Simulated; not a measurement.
Given:

```yaml
crystal:
  lattice:
    - [3.84928, 0.00000, 0.00000]
    - [0.00000, 3.84928, 0.00000]
    - [1.92464, -1.92464, 2.72185]
  atoms:
    - { symbol: Si, position: [0.75000, 0.75000, 0.50000] }
    - { symbol: Si, position: [0.00000, 0.00000, 0.00000] }
```

Space group of this cell: Fd-3m, diamond. The cell is taken as given.

Level of theory: r2SCAN (plane waves, PAW).

The current runs along the normal of the first two printed vectors; no spin-orbit coupling. Scaled by the factor s: all lengths (ions clamped). Meshes 12×12×12 and 8×8 across the current in all rows.

```tsv
s	mean pressure (GPa)	band gap (eV)
0.98	6.7	0.66
1.00	0.0	0.77
1.02	-5.1	?
```

Task: Take the slope of the band gap against ln s from the two given rows, extrapolate to s = 1.02, and say what the run there gives.

Result: Slope = (0.66 − 0.77) / ln 0.98 = 5.44 eV. The line gives 0.77 + (5.44) × ln 1.02 = 0.88 eV. The run gives 0.87 eV, about 0.01 eV under the line.
